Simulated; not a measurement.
An input for orthorhombic Ta2O5:

Input:
```yaml
crystal:
  lattice:
    - [3.8641089, 0.0, 0.0]
    - [0.0, 13.104939, 0.0]
    - [0.0, 0.0, 3.908699]
  atoms:
    - { symbol: Ta, position: [0.0, 0.1457588, 0.0316678] }
    - { symbol: Ta, position: [0.0, 0.8542412, 0.0316678] }
    - { symbol: Ta, position: [0.5, 0.3542412, 0.9683322] }
    - { symbol: Ta, position: [0.5, 0.6457588, 0.9683322] }
    - { symbol: O, position: [0.5, 0.1850206, 0.0027408] }
    - { symbol: O, position: [0.5, 0.8149794, 0.0027408] }
    - { symbol: O, position: [0.0, 0.3149794, 0.9972592] }
    - { symbol: O, position: [0.0, 0.6850206, 0.9972592] }
    - { symbol: O, position: [0.0, 0.8517689, 0.5091143] }
    - { symbol: O, position: [0.0, 0.1482311, 0.5091143] }
    - { symbol: O, position: [0.5, 0.6482311, 0.4908857] }
    - { symbol: O, position: [0.5, 0.3517689, 0.4908857] }
    - { symbol: O, position: [0.5, 0.5, 0.9937718] }
    - { symbol: O, position: [0.0, 0.0, 0.0062282] }
basis:
  ecutwfc: 500
  ecutrho_ratio: 4
  xc_grid: 4
kpoints:
  mp_grid: { grid: [9, 3, 9] }
  band_path: { path: [VBM, CBM], npoints: 4 }
hamiltonian:
  xc: r2scan
  dispersion: none
  pseudopotentials: { kind: paw }
scf:
  n_extra_bands: 12
  occupations: { method: fermi_dirac, width: 0.01 }
  convergence: { dr2_threshold: 0.000000001 }
output:
  eigenvalues: true
```

Method: r2SCAN (plane waves to 500 eV, PAW). No spin–orbit coupling; the runs are not spin-polarised. Its k-point mesh 9×3×9, Fermi–Dirac width 0.01 eV.

Q: Write the closing report of this run, without the band table and long remarks, to eight decimals at most.

A: 
```
SCF converged after 11 iterations
Free energy (F): -45480.105526 eV
Harris-Foulkes:  -45480.105526 eV  (|F-HF|=7.28e-11)
Internal energy: -45480.105526 eV  (E = F + TS)
E sigma→0 (E₀):  -45480.105526 eV
Fermi energy:    7.766624 eV
--- Per-component energies (eV) ---
  E_band       = -1233.305953
  E_kinetic    = 3207.033691
  E_local      = -8892.352457  (includes V_loc(G=0)·N_el)
  E_nonlocal   = 530.273354
  E_hartree    = 3297.290519
  E_xc         = -1544.157371
  E_vxc        = -1933.898584  (∫ρ·V_xc dr)
  E_paw        = -35292.018938  (= ΣΔE_a)
  E_vpaw       = -851.527313  (= ΣTr[D̂ρ^β])
  E_aug_tail   = 0.010871  (compensation charges beyond the density's cutoff)
  E_vtau       = 112.573179  (kinetic-family band-sum trace: ∫τ·v_τ [+ j·A + Jᵃ·Aᵃ] dr)
  E_ewald      = -6782.840665
  E_core_change = -3.344530  (= ΣΔE_core)
  E_smearing   = 0.000000  (= −TS)
  E_closure    = 0.000000  (closes the sum)
  Σ components = -45480.105526   (vs F -45480.105526, Δ=0.00e0)
```

Cost: about 3 core-minutes (a rough figure).
